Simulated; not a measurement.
**Energy of rock-salt BN (model structure) less that of hexagonal BN, by level of theory**

No measured value is used here.

| level (code) | value (meV/atom) |
|---|---|
| LDA | 1652 |
| PBE | 1829 |
| PBEsol | ? |
| PBE-D4 | 1727 |
| r²SCAN | 1936 |
| HSE06 | ? |
| PBE0 | 1913 |

**Question.** Fill in the missing entries.

**Answer.** 
- PBEsol, value (meV/atom): 1655
- HSE06, value (meV/atom): 1911

Values are at the level's own relaxed cell; PBE0 at the r²SCAN cell. The program's density-functional and Hartree–Fock values are scalar-relativistic unless marked +SOC, with PAW data made under PBE.

A model structure was made by putting elements into a prototype or built by hand; it is no filed structure, need not be a known phase, and can be a saddle point held by its symmetry.
